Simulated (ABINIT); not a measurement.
```
CELL_PARAMETERS angstrom
      1.60298    -2.77643     0.00000
      1.60298     2.77643     0.00000
      0.00000     0.00000     5.07525
ATOMIC_POSITIONS crystal
  Hf 0.33333 0.66667 0.25985
  Hf 0.66667 0.33333 0.75000
```

Method: PBE, norm-conserving pseudopotentials (PseudoDojo nc-sr-05 PBE standard) (plane waves; ABINIT).

The set-up and first iterations of an ABINIT log for Hf (P-3m1, 2 atoms in the cell):

```
 Symmetries : space group P1 (#  1); Bravais aP (primitive triclinic)

 -outvars: echo values of preprocessed input variables --------
            acell      1.8897261329E+00  1.8897261329E+00  1.8897261329E+00 Bohr
             ecut      2.90000000E+01 Hartree
              ixc     -101130
           kptopt           2
         kptrlatt        6    0    0      0    6    0      0    0    3
          kptrlen      2.87724977E+01
            natom           2
            nband          12
            ngfft          30      30      48
             nkpt          56
            nstep          50
             nsym           1
           ntypat           1
           occopt           3
            rprim      1.6029749586E+00 -2.7764340716E+00  0.0000000000E+00
                       1.6029749586E+00  2.7764340716E+00  0.0000000000E+00
                       0.0000000000E+00  0.0000000000E+00  5.0752500000E+00
          spgroup           1
           tolvrs      1.00000000E-11
           tsmear      3.67493254E-03 Hartree
            typat      1  1
             xred      3.3333333330E-01  6.6666666670E-01  2.5985200000E-01
                       6.6666666670E-01  3.3333333330E-01  7.5000000000E-01
            znucl       72.00000

== DATASET  1 ==================================================================

 Real(R)+Recip(G) space primitive vectors, cartesian coordinates (Bohr,Bohr^-1):
 R(1)=  3.0291837 -5.2467000  0.0000000  G(1)=  0.1650610 -0.0952980  0.0000000
 R(2)=  3.0291837  5.2467000  0.0000000  G(2)=  0.1650610  0.0952980  0.0000000
 R(3)=  0.0000000  0.0000000  9.5908326  G(3)=  0.0000000  0.0000000  0.1042662
 Unit cell volume ucvol=  3.0485839E+02 bohr^3
 Angles (23,13,12)=  9.00000000E+01  9.00000000E+01  1.20000000E+02 degrees

 getcut: wavevector=  0.0000  0.0000  0.0000  ngfft=  30  30  48
         ecut(hartree)=     29.000   => boxcut(ratio)=   2.04420

12 -101130 3 -1 1656                          pspcod,pspxc,lmax,lloc,mmax
     nproj     2     2     2     2

   1.05332659E+03                                ecore*ucvol(ha*bohr**3)

_setup2: Arith. and geom. avg. npw (full set) are    2273.861    2273.848
--- !BeginCycle
solver: {iscf: 7, nstep: 50, nline: 4, wfoptalg: 0, }
tolerances: {tolvrs: 1.00E-11, }
...

     iter   Etot(hartree)      deltaE(h)  residm     vres2
 ETOT  1  -112.69762786542    -1.127E+02 9.811E-02 1.404E+01
 ETOT  2  -112.81635531018    -1.187E-01 1.846E-02 4.046E+00
 ETOT  3  -112.82006208408    -3.707E-03 2.113E-03 4.270E+00
 ETOT  4  -112.82118167362    -1.120E-03 6.110E-04 1.970E-01
 ETOT  5  -112.82137871558    -1.970E-04 1.884E-04 2.272E-03
```

Question: Will this run converge, and how will it end?

Answer: The run ended unconverged after 50 iterations. It gives no final result for the task that was set. The 12 bands hold exactly the cell's 24 valence electrons, so every band is full at every k-point and the smearing can't act. Hf is a metal and needs partly filled and empty bands, so the energy, forces and stress below aren't those of its ground state, however small the residual. The log goes on:

```
   [... 41 lines left out ...]
 ETOT 47  -112.82170399852    -6.445E-11 7.805E-10 4.434E-07
 ETOT 48  -112.82170399857    -4.435E-11 1.999E-09 6.082E-07
 ETOT 49  -112.82170399880    -2.339E-10 2.955E-10 1.621E-08
 ETOT 50  -112.82170399885    -5.285E-11 9.118E-10 1.964E-09

 Cartesian components of stress tensor (hartree/bohr^3)
  sigma(1 1)= -2.29207572E-05  sigma(3 2)=  4.30023566E-08
  sigma(2 2)=  5.46678788E-06  sigma(3 1)=  2.54040111E-08
  sigma(3 3)=  1.99623923E-05  sigma(2 1)= -1.47098100E-05
 scprqt:  WARNING -
  nstep=   50 was not enough SCF cycles to converge;
  potential residual=  1.964E-09 exceeds tolvrs=  1.000E-11

 ----iterations are completed or convergence reached----

 reduced coordinates (array xred) for    2 atoms
       0.333333333300      0.666666666700      0.259852000000
       0.666666666700      0.333333333300      0.750000000000
 cartesian forces (eV/Angstrom) at end:
    1      0.00838821615254     0.00809644080769    -0.20109146651375
    2     -0.00838821615254    -0.00809644080769     0.20109146651375
 frms,max,avg= 1.1629516E-01 2.0109147E-01  -2.021E-07 -2.199E-06 -3.526E-07 e/A
 length scales=  1.889726132886  1.889726132886  1.889726132886 bohr
              =  1.000000000000  1.000000000000  1.000000000000 angstroms
 Fermi (or HOMO) energy (hartree) =   0.52169   Average Vxc (hartree)=  -0.42882
 Eigenvalues (hartree) for nkpt=  56  k points:
 prteigrs : prtvol=0 or 1, do not print more k-points.

--- !EnergyTerms
   [... lines left out ...]
internal            : -1.12821703998853E+02
'-kT*entropy'       : -3.27800647869071E-14
total_energy        : -1.12821703998853E+02
total_energy_eV     : -3.07003469525208E+03
band_energy         : -1.38965589785533E+01
...

-Cartesian components of stress tensor (GPa)         [Pressure= -2.4600E-02 GPa]
- sigma(1 1)= -6.74351845E-01  sigma(3 2)=  1.26517280E-03
- sigma(2 2)=  1.60838425E-01  sigma(3 1)=  7.47411686E-04
- sigma(3 3)=  5.87313759E-01  sigma(2 1)= -4.32777479E-01

 Calculation completed.
```

The starting cell has typed, rounded lattice constants, without a prior relaxation at this level. Its lattice was rescaled by up to half a per cent. One atom was moved a little off its site on purpose.

The run was DFT, PBE, plane waves, norm-conserving pseudopotentials (PseudoDojo nc-sr-05 PBE standard). Main settings of its input:

```
setting                                value
----------  --------------------------------
pseudos                             [Hf.upf]
ecut                                   29 Ha
occopt                                     3
tsmear                                0.1 eV
ngkpt                                  6 6 3
nshiftk                                    1
shiftk                                 0 0 0
potentials  PseudoDojo nc-sr-05 PBE standard
nband                                     12
kptopt                                     2
nstep                                     50
tolvrs                                 1e-11
```
